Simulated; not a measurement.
# In2HgTe4, response to strain

Start from In2HgTe4 (space group I-4, No. 82).

```cif
data_Hg2In4Te8
_chemical_formula_sum 'In4 Hg2 Te8'
_space_group_name_H-M_alt 'I-4'
_space_group_IT_number 82
_space_group_name_Hall 'I -4'
_cell_length_a 6.23140
_cell_length_b 6.23140
_cell_length_c 12.40464
_cell_angle_alpha 90.000
_cell_angle_beta 90.000
_cell_angle_gamma 90.000
loop_
_atom_site_label
_atom_site_type_symbol
_atom_site_symmetry_multiplicity
_atom_site_Wyckoff_symbol
_atom_site_fract_x
_atom_site_fract_y
_atom_site_fract_z
_atom_site_occupancy
In1 In 2 c 0.00000 0.50000 0.25000 1
Hg1 Hg 2 a 0.00000 0.00000 0.00000 1
Te1 Te 8 g 0.28127 0.22171 0.13975 1
In2 In 2 b 0.00000 0.00000 0.50000 1
```
(The calculation used a cell of 7 atoms; values per cell refer to that cell.)

Strains are applied to the cell and any free atomic positions relax.

Computed with PBEsol (plane waves to 420 eV, PAW, no spin-orbit coupling).

Notes on the quantities. energy relative to the base: free energy F.

```csv
isotropic strain (%),energy relative to the base (meV/atom)
-3,27.1
-2.25,?
-1.5,6.2
-0.75,1.5
0,0.0
```

**Question.** Fit ΔE = Aε² + Bε³ (ε in %) to the rows shown and predict the withheld row.

**Answer.** Least squares on the printed values gives A = 2.51 and B = -0.17 meV/atom (largest residual 0.0 meV/atom); this predicts 14.6 meV/atom, and the run gives 14.6 meV/atom, in agreement.

Stability against distortions was not tested.

The program is a code for electronic structure.
